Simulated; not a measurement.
Input and output of a self-consistent single point for the (001) slab of Os (cut from a parent of space group no. 194; 4 atoms in the cell) (unnamed code).

Level of theory: PBE (plane waves, PAW; the unnamed code).

```
Os
1.0
    2.71635     0.00000     0.00000
   -1.35817     2.35243     0.00000
    0.00000     0.00000    20.44758
Os
4
Direct
  0.66667   0.33333   0.34234
  0.33333   0.66667   0.44745
  0.66667   0.33333   0.55255
  0.33333   0.66667   0.65766
```

Reference input (self-consistent single point, DFT, PBE, plane waves, default PAW files): basis.ecutwfc = 30.9 Ry; kpoints.mp_grid.grid = 13 13 1; hamiltonian.xc = pbe; hamiltonian.pseudopotentials = {kind: paw} (the program's default PAW files); scf.occupations.method = fermi_dirac; scf.occupations.width = 0.0073 Ry. This run's input differs from it in these lines:

Unnamed-code input:
```diff
@@ -13,3 +13,3 @@
 kpoints:
-  mp_grid: { grid: [13, 13, 1] }
+  mp_grid: { grid: [12, 12, 1] }
 hamiltonian:
```

The program printed (abridged):

```
SCF iter   1: F=—  HF=-45535.822723 eV  |F-HF|=—  |Δ(HF+E_count)|=         —  Δρ=6.60e-3  dr2=1.75e-1  ethr=1.77e-3  ⟨swp⟩=8.2  Hψ=3664  notcnv=0
all-band conjugate gradients solve this SCF's bands
preconditioner: auto → LDOS
SCF iter   2: F=—  HF=-45535.832323 eV  |F-HF|=—  |Δ(HF+E_count)|=   9.60e-3  Δρ=2.41e-3  dr2=3.44e-2  ethr=2.73e-4  ⟨swp⟩=2.1  Hψ=1291  notcnv=0
SCF iter   3: F=—  HF=-45535.828569 eV  |F-HF|=—  |Δ(HF+E_count)|=   3.75e-3  Δρ=1.26e-3  dr2=7.97e-3  ethr=5.38e-5  ⟨swp⟩=2.6  Hψ=1316  notcnv=0
SCF iter   4: F=—  HF=-45535.827004 eV  |F-HF|=—  |Δ(HF+E_count)|=   1.57e-3  Δρ=2.72e-4  dr2=1.87e-4  ethr=1.25e-5  ⟨swp⟩=2.2  Hψ=1100  notcnv=0
SCF iter   5: F=—  HF=-45535.826994 eV  |F-HF|=—  |Δ(HF+E_count)|=   9.40e-6  Δρ=7.35e-5  dr2=5.04e-6  ethr=2.93e-7  ⟨swp⟩=3.1  Hψ=1527  notcnv=0
SCF iter   6: F=—  HF=-45535.827029 eV  |F-HF|=—  |Δ(HF+E_count)|=   3.43e-5  Δρ=1.40e-5  dr2=3.35e-7  ethr=7.88e-9  ⟨swp⟩=3.3  Hψ=1417  notcnv=0
SCF iter   7: F=-45535.827029 eV  HF=-45535.827029 eV  |F-HF|=1.59e-8  |Δ(HF+E_count)|=   6.33e-7  Δρ=4.11e-6  dr2=2.35e-8  ethr=1.56e-10  ⟨swp⟩=8.8  Hψ=3559  notcnv=0
SCF 1 converged in 7 iterations: F = -45535.827029 eV  dr2 = 2.35e-8
Free energy (F): -45535.827029 eV
Internal energy: -45535.720272 eV  (E = F + TS)
E sigma→0 (E₀):  -45535.773651 eV
Entropy (-TS):   -0.106757 eV (-26.689 meV/atom)
Fermi energy:    8.124150 eV
--- Forces (eV/Å), atoms counted from 1 ---
  atom   1  Os     0.00000000     0.00000000     0.16472044
  atom   2  Os     0.00000000    -0.00000000    -0.59183016
  atom   3  Os     0.00000000     0.00000000     0.59183016
  atom   4  Os     0.00000000    -0.00000000    -0.16472044
--- Stress (GPa, compression-positive) ---
       -0.690555       0.000000       0.000000
        0.000000      -0.690555      -0.000000
        0.000000      -0.000000       0.257440
  P = ⅓ Tr σ = -0.3746 GPa (-3.746 kbar)
  The stress holds the Pulay correction. Without it, at fixed plane waves, as pw.x and ABINIT print it: P = -0.4123 GPa
```

The run converged in 7 iterations. Against the reference run the free energy falls by 2.7 meV/atom and the largest force goes from 0.701 to 0.592 eV/Å.

The starting cell has typed, rounded lattice constants, without a prior relaxation at this level. The slab is cut from that crystal, and its faces are unrelaxed. Its lattice was rescaled by up to half a per cent. Spin-orbit coupling is off. Spin polarisation is off.
